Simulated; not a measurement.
PtSe2: pressure series

Base system: PtSe2 in the CdI2 type structure (space group P-3m1, No. 164; a = 3.7391 Å, c = 4.6295 Å; layered).

Cell and atoms are relaxed at each pressure.

Method: PBEsol-D3(BJ) (PAW, spin-orbit coupling left out).

```
case              lattice parameter a  c/a ratio
----------------  -------------------  ---------
base                          3.739 Å      1.238
pressure −2 GPa               3.752 Å      1.259
pressure −1 GPa               3.746 Å      1.247
pressure 0.3 GPa              3.737 Å      1.236
pressure 0.7 GPa              3.735 Å      1.233
pressure 1.5 GPa              3.730 Å      1.227
pressure 3 GPa                3.721 Å      1.217
pressure 5 GPa                3.710 Å      1.206
pressure 7.5 GPa              3.698 Å      1.195
pressure 10 GPa               3.685 Å      1.185
```

Load acts through the strain it causes; cell and atoms are relaxed under it. No phonon test of stability was made. Competing high-pressure phases were not computed. The final runs are not spin-polarised.
